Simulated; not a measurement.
**Refining one setting for a (100) slab of NiGe (cut from a parent of space group no. 62; 16 atoms in the cell)**

```
NiGe
1.0
    3.48543     0.00000     0.00000
    0.00000     5.82844     0.00000
    0.00000     0.00000    19.67800
Ni Ge
8 8
Direct
  0.25000   0.69073   0.33965
  0.75000   0.30927   0.33665
  0.75000   0.19073   0.47207
  0.25000   0.80927   0.47507
  0.25000   0.69073   0.61049
  0.75000   0.30927   0.60749
  0.75000   0.19073   0.74291
  0.25000   0.80927   0.74591
  0.25000   0.08698   0.38952
  0.75000   0.91302   0.28678
  0.75000   0.58698   0.42220
  0.25000   0.41302   0.25409
  0.25000   0.08698   0.66036
  0.75000   0.91302   0.55762
  0.75000   0.58698   0.69304
  0.25000   0.41302   0.52494
```

Level of theory: PBE, PAW files (plane waves).

The starting cell comes from a database of computed structures (which also holds hypothetical and non-ambient phases and stackings), without a prior relaxation at this level. The slab is cut from that crystal, and its faces are unrelaxed. Its lattice was rescaled in the plane by a random factor within 2.5 % of one. Spin polarisation is off. The two faces of this cut differ, and no dipole correction was used. In the base run, forces exceed 1 eV/Å. Without a gap this mesh is coarse (it stands for a supercell whose shortest in-plane vector is 17 Å).

Held fixed: basis.ecutwfc = 420 eV; kpoints.mp_grid.grid = 5 3 1; hamiltonian.xc = pbe; hamiltonian.pseudopotentials = {kind: paw} (the program's default PAW files); scf.occupations.method = cold; scf.occupations.width = 0.136 eV.

ΔF is the free energy per atom less that of the last row (28.0).

```tsv
vacuum between outermost atoms (Å)	ΔF (meV/atom)	largest force (eV/Å)	plane waves	iterations
3.0	-23.6	1.189	5003	14
4.0	0.79	1.318	5425	14
5.0	1.86	1.362	5829	15
6.0	0.87	1.370	6225	15
8.0	0.11	1.372	7015	15
10.0	0.01	1.372	7785	15
12.0	-0.01	1.372	8589	16
15.0	0.00	1.372	9775	16
18.0	0.00	1.373	10989	17
22.0	0.00	1.373	12561	23
28.0	0.00	1.373	14937	17
```

Largest force within 0.02 eV/Å of the last row: from vacuum between outermost atoms (Å) = 5.0 on; the one before it is off by 0.055 eV/Å. The value it settles on is 1.373 eV/Å at this level of theory and with the other settings as held.

Left out of this page: 1 run of the series outside the window shown, repeating another row's setting, or not comparable.

Keys are those of the program.
